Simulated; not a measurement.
Step 2 of the relaxation of C interstitial in fcc Al, charge 0: positions (Å) and forces (eV/Å). Computed with PBE, PAW (plane waves to 420 eV). 4×4×4 shifted k-points, no spin polarisation. The relaxation began from host sites. No random moves were made, so the site's symmetry is held. Other starts of this defect can end lower.

```
109
Lattice="12.1259 0.0000 0.0000 0.0000 12.1259 0.0000 0.0000 0.0000 12.1259" Properties=species:S:1:pos:R:3:forces:R:3 pbc="T T T"
Al     0.0000     0.0000    -0.0294    0.0000    0.0000   -0.3462
Al     0.0000     2.0504     2.0210    0.0000    0.3462    0.0000
Al     2.0504     0.0000     2.0210    0.3462    0.0000    0.0000
Al     2.0425     2.0425    -0.0215   -0.0187   -0.0187    0.0187
Al     0.0000     0.0000     4.0713    0.0000    0.0000    0.3462
Al     0.0000     2.0225     6.0639    0.0000   -0.0047   -0.0101
Al     2.0225     0.0000     6.0639   -0.0047    0.0000   -0.0101
Al     2.0425     2.0425     4.0635   -0.0187   -0.0187   -0.0187
Al     0.0000     0.0000     8.0839    0.0000    0.0000    0.0000
Al     0.0000     2.0225    10.1039    0.0000   -0.0047    0.0101
Al     2.0225     0.0000    10.1039   -0.0047    0.0000    0.0101
Al     2.0191     2.0191     8.0839    0.0019    0.0019    0.0000
Al     0.0000     4.0429    -0.0015    0.0000   -0.0101    0.0047
Al     0.0000     6.0629     2.0210    0.0000    0.0000    0.0000
Al     2.0225     4.0429     2.0210   -0.0047   -0.0101    0.0000
Al     2.0191     6.0629     0.0019    0.0019    0.0000   -0.0019
Al     0.0000     4.0429     4.0435    0.0000   -0.0101   -0.0047
Al     0.0000     6.0629     6.0588    0.0000    0.0000    0.0073
Al     2.0148     4.0405     6.0615   -0.0007    0.0108    0.0108
Al     2.0191     6.0629     4.0401    0.0019    0.0000    0.0019
Al     0.0000     4.0378     8.0839    0.0000    0.0073    0.0000
Al     0.0000     6.0629    10.1091    0.0000    0.0000   -0.0073
Al     2.0148     4.0405    10.1063   -0.0007    0.0108   -0.0108
Al     2.0229     6.0629     8.0839    0.0026    0.0000    0.0000
Al     0.0000     8.0830    -0.0015    0.0000    0.0101    0.0047
Al     0.0000    10.0755     2.0210    0.0000   -0.3462    0.0000
Al     2.0225     8.0830     2.0210   -0.0047    0.0101    0.0000
Al     2.0425    10.0834    -0.0215   -0.0187    0.0187    0.0187
Al     0.0000     8.0830     4.0435    0.0000    0.0101   -0.0047
Al     0.0000    10.1034     6.0639    0.0000    0.0047   -0.0101
Al     2.0148     8.0853     6.0615   -0.0007   -0.0108    0.0108
Al     2.0425    10.0834     4.0635   -0.0187    0.0187   -0.0187
Al     0.0000     8.0881     8.0839    0.0000   -0.0073    0.0000
Al     0.0000    10.1034    10.1039    0.0000    0.0047    0.0101
Al     2.0148     8.0853    10.1063   -0.0007   -0.0108   -0.0108
Al     2.0191    10.1068     8.0839    0.0019   -0.0019    0.0000
Al     4.0429     0.0000    -0.0015   -0.0101    0.0000    0.0047
Al     4.0429     2.0225     2.0210   -0.0101   -0.0047    0.0000
Al     6.0629     0.0000     2.0210    0.0000    0.0000    0.0000
Al     6.0629     2.0191     0.0019    0.0000    0.0019   -0.0019
Al     4.0429     0.0000     4.0435   -0.0101    0.0000   -0.0047
Al     4.0405     2.0148     6.0615    0.0108   -0.0007    0.0108
Al     6.0629     0.0000     6.0588    0.0000    0.0000    0.0073
Al     6.0629     2.0191     4.0401    0.0000    0.0019    0.0019
Al     4.0378     0.0000     8.0839    0.0073    0.0000    0.0000
Al     4.0405     2.0148    10.1063    0.0108   -0.0007   -0.0108
Al     6.0629     0.0000    10.1091    0.0000    0.0000   -0.0073
Al     6.0629     2.0229     8.0839    0.0000    0.0026    0.0000
Al     4.0405     4.0405     0.0062    0.0108    0.0108    0.0007
Al     4.0378     6.0629     2.0210    0.0073    0.0000    0.0000
Al     6.0629     4.0378     2.0210    0.0000    0.0073    0.0000
Al     6.0629     6.0629    -0.0019    0.0000    0.0000   -0.0026
Al     4.0405     4.0405     4.0358    0.0108    0.0108   -0.0007
Al     4.0379     6.0629     6.0589   -0.0004    0.0000   -0.0004
Al     6.0629     4.0379     6.0589    0.0000   -0.0004   -0.0004
Al     6.0629     6.0629     4.0439    0.0000    0.0000    0.0026
Al     4.0379     4.0379     8.0839   -0.0004   -0.0004    0.0000
Al     4.0379     6.0629    10.1090   -0.0004    0.0000    0.0004
Al     6.0629     4.0379    10.1090    0.0000   -0.0004    0.0004
Al     6.0629     6.0629     8.0839    0.0000    0.0000    0.0000
Al     4.0405     8.0853     0.0062    0.0108   -0.0108    0.0007
Al     4.0429    10.1034     2.0210   -0.0101    0.0047    0.0000
Al     6.0629     8.0881     2.0210    0.0000   -0.0073    0.0000
Al     6.0629    10.1068     0.0019    0.0000   -0.0019   -0.0019
Al     4.0405     8.0853     4.0358    0.0108   -0.0108   -0.0007
Al     4.0405    10.1111     6.0615    0.0108    0.0007    0.0108
Al     6.0629     8.0880     6.0589    0.0000    0.0004   -0.0004
Al     6.0629    10.1068     4.0401    0.0000   -0.0019    0.0019
Al     4.0379     8.0880     8.0839   -0.0004    0.0004    0.0000
Al     4.0405    10.1111    10.1063    0.0108    0.0007   -0.0108
Al     6.0629     8.0880    10.1090    0.0000    0.0004    0.0004
Al     6.0629    10.1030     8.0839    0.0000   -0.0026    0.0000
Al     8.0830     0.0000    -0.0015    0.0101    0.0000    0.0047
Al     8.0830     2.0225     2.0210    0.0101   -0.0047    0.0000
Al    10.0755     0.0000     2.0210   -0.3462    0.0000    0.0000
Al    10.0834     2.0425    -0.0215    0.0187   -0.0187    0.0187
Al     8.0830     0.0000     4.0435    0.0101    0.0000   -0.0047
Al     8.0853     2.0148     6.0615   -0.0108   -0.0007    0.0108
Al    10.1034     0.0000     6.0639    0.0047    0.0000   -0.0101
Al    10.0834     2.0425     4.0635    0.0187   -0.0187   -0.0187
Al     8.0881     0.0000     8.0839   -0.0073    0.0000    0.0000
Al     8.0853     2.0148    10.1063   -0.0108   -0.0007   -0.0108
Al    10.1034     0.0000    10.1039    0.0047    0.0000    0.0101
Al    10.1068     2.0191     8.0839   -0.0019    0.0019    0.0000
Al     8.0853     4.0405     0.0062   -0.0108    0.0108    0.0007
Al     8.0881     6.0629     2.0210   -0.0073    0.0000    0.0000
Al    10.1034     4.0429     2.0210    0.0047   -0.0101    0.0000
Al    10.1068     6.0629     0.0019   -0.0019    0.0000   -0.0019
Al     8.0853     4.0405     4.0358   -0.0108    0.0108   -0.0007
Al     8.0880     6.0629     6.0589    0.0004    0.0000   -0.0004
Al    10.1111     4.0405     6.0615    0.0007    0.0108    0.0108
Al    10.1068     6.0629     4.0401   -0.0019    0.0000    0.0019
Al     8.0880     4.0379     8.0839    0.0004   -0.0004    0.0000
Al     8.0880     6.0629    10.1090    0.0004    0.0000    0.0004
Al    10.1111     4.0405    10.1063    0.0007    0.0108   -0.0108
Al    10.1030     6.0629     8.0839   -0.0026    0.0000    0.0000
Al     8.0853     8.0853     0.0062   -0.0108   -0.0108    0.0007
Al     8.0830    10.1034     2.0210    0.0101    0.0047    0.0000
Al    10.1034     8.0830     2.0210    0.0047    0.0101    0.0000
Al    10.0834    10.0834    -0.0215    0.0187    0.0187    0.0187
Al     8.0853     8.0853     4.0358   -0.0108   -0.0108   -0.0007
Al     8.0853    10.1111     6.0615   -0.0108    0.0007    0.0108
Al    10.1111     8.0853     6.0615    0.0007   -0.0108    0.0108
Al    10.0834    10.0834     4.0635    0.0187    0.0187   -0.0187
Al     8.0880     8.0880     8.0839    0.0004    0.0004    0.0000
Al     8.0853    10.1111    10.1063   -0.0108    0.0007   -0.0108
Al    10.1111     8.0853    10.1063    0.0007   -0.0108   -0.0108
Al    10.1068    10.1068     8.0839   -0.0019   -0.0019    0.0000
C      0.0000     0.0000     2.0210    0.0000    0.0000    0.0000
```

The cell's energy here lies 0.029 eV above the relaxed end, reached after 4 steps.
